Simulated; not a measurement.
For wurtzite BN (high-pressure phase), PBEsol (plane waves, PAW) gives:

```
Item                                   Value
------------------------------  ------------
equilibrium lattice constant a       2.541 Å
c axis length                        4.203 Å
cohesive energy                 7.39 eV/atom
band gap at a published cell         4.99 eV
```

Q: What does HSE06 (plane waves, PAW) give for the same quantities?

A: 
- lattice constant a: 2.535 Å (falls by 0.2 %)
- lattice parameter c: 4.191 Å (drops by 0.3 %)
- cohesive energy: 6.83 eV/atom (falls by 0.56 eV/atom)
- band gap at the same published cell: 6.54 eV (rises by 1.55 eV)

For comparison: lattice constant a 2.55 Å (measured, temperature not stated, not corrected to a static lattice; as tabulated in Doll et al. (2008), arXiv:0810.5476); lattice parameter c 4.2 Å (measured, temperature not stated, no zero-point or thermal correction; as tabulated in Doll et al. (2008), arXiv:0810.5476).

Changes are worked out from the printed values.

Unless a cell is named, each level is at its own relaxed cell (PBEsol 5.88, HSE06 5.83 Å³/atom). Both gaps are at one fixed published cell of 5.85 Å³/atom.

Density-functional gaps are differences of (generalised) Kohn–Sham levels.

The program's density-functional and Hartree–Fock values are scalar-relativistic unless marked +SOC, with PAW data made under PBE.
